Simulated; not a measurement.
Take Mo in the diamond structure (space group Fd-3m, No. 227; a = 5.687 Å; a hypothetical phase, not in the database extracts checked) as the base. Axes: x, y, z lie along the cube axes.

Level of theory: DFT with PBE, PAW potentials and a 420 eV plane-wave cutoff, no spin-orbit coupling.

The change: a free-standing slab of 4 layers (8 atoms, 2 a layer) is cut normal to [110], with 15 Å of vacuum and the in-plane cell held at bulk.

Q: How does this affect the change of the spacing d23 from its bulk value of 2.011 Å, excess energy per area of both faces and change of the spacing d12 from its bulk value of 2.011 Å?

A: The change of the spacing d23 from its bulk value of 2.011 Å is -34.5 %; the excess energy per area of both faces (slab less bulk energy over the cell's area) is 1.29 J/m² (uncertain by up to 0.06 J/m²); the change of the spacing d12 from its bulk value of 2.011 Å comes out as -15.9 %.

Atoms move by up to 0.67 Å as the slab relaxes, and its inside contracts even more than its faces. The whole film is thus strongly distorted from the diamond structure, and the excess energy is not simply twice a surface energy of that phase. It also carries the mismatch between the slab's and the bulk's meshes. No phonon test of stability was made. The final runs are not spin-polarised.
